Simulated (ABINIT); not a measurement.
**Convergence test for SrClO (P6_3mc, 6 atoms in the cell)**

```
CELL_PARAMETERS angstrom
      4.34548     0.00000     0.00000
     -2.17274     3.76329     0.00000
      0.00000     0.00000     9.81577
ATOMIC_POSITIONS crystal
  Sr 0.33333 0.66667 0.93913
  Sr 0.66667 0.33333 0.43913
  Cl 0.33333 0.66667 0.24915
  Cl 0.66667 0.33333 0.74915
  O  0.00000 0.00000 0.48453
  O  0.00000 0.00000 0.98453
```

Method: PBEsol, PAW (JTH v2.0 PBE PAW, files made for PBE) (plane waves; ABINIT).

The starting cell comes from a database of computed structures (which also holds hypothetical and non-ambient phases and stackings), without a prior relaxation at this level. Its lattice was rescaled by a random factor within 2.5 % of one. The potentials were made for another functional than the one used. In the base run, with a pressure of about -5 GPa the cell is away from its equilibrium volume at this level. The run gives no clean gap (levels at the Fermi energy touch, overlap or are partly filled at this smearing), which alone does not show that the compound is a metal. All runs are without spin polarisation. SrClO has an odd number of electrons per formula unit, which leaves a hole in the O 2p states, so a magnetic state may lie lower; none was tried, and the values below hold for the non-magnetic state.

Held fixed: pseudos = [Sr.GGA_PBE-JTH.xml, Cl.GGA_PBE-JTH.xml, O.GGA_PBE-JTH.xml]; ecut = 26 Ha; pawecutdg = 52 Ha; pawxcdev = 0; ixc = -116133; occopt = 7; tsmear = 0.00036749 Ha; nshiftk = 1; shiftk = 0 0 0; potentials = JTH v2.0 PBE PAW; nband = 30; kptopt = 1; nstep = 60; tolvrs = 1e-10.

ΔF is the free energy per atom less that of the last row (7 7 3). For 1 1 1 and 2 2 1, the plane-wave count covers only the half of the coefficients that is stored, since time-reversal symmetry gives the rest at these k-points; the basis is not smaller there.

```json
[
 {"ngkpt": "1 1 1", "ΔF (meV/atom)": "158.0", "pressure (GPa)": "-4.79", "largest force (eV/Å)": "0.615", "k-points": "1", "plane waves": "3430"},
 {"ngkpt": "2 2 1", "ΔF (meV/atom)": "7.9", "pressure (GPa)": "-4.50", "largest force (eV/Å)": "0.251", "k-points": "2", "plane waves": "3430"},
 {"ngkpt": "3 3 1", "ΔF (meV/atom)": "-1.42", "pressure (GPa)": "-4.80", "largest force (eV/Å)": "0.322", "k-points": "3", "plane waves": "6868"},
 {"ngkpt": "4 4 2", "ΔF (meV/atom)": "-0.40", "pressure (GPa)": "-4.74", "largest force (eV/Å)": "0.292", "k-points": "8", "plane waves": "6880"},
 {"ngkpt": "5 5 2", "ΔF (meV/atom)": "0.01", "pressure (GPa)": "-4.74", "largest force (eV/Å)": "0.280", "k-points": "10", "plane waves": "6890"},
 {"ngkpt": "6 6 3", "ΔF (meV/atom)": "-0.36", "pressure (GPa)": "-4.75", "largest force (eV/Å)": "0.287", "k-points": "14", "plane waves": "6896"},
 {"ngkpt": "7 7 3", "ΔF (meV/atom)": "0.00", "pressure (GPa)": "-4.75", "largest force (eV/Å)": "0.284", "k-points": "16", "plane waves": "6909"}
]
```

Largest force within 0.005 eV/Å of the last row: from ngkpt = 5 5 2 on; the one before it is off by 0.0080 eV/Å. The value it settles on is 0.284 eV/Å at this level of theory and with the other settings as held.

Pressure within 0.2 GPa of the last row: from ngkpt = 3 3 1 on; the one before it is off by 0.25 GPa. The value it settles on is -4.7 GPa at this level of theory and with the other settings as held.
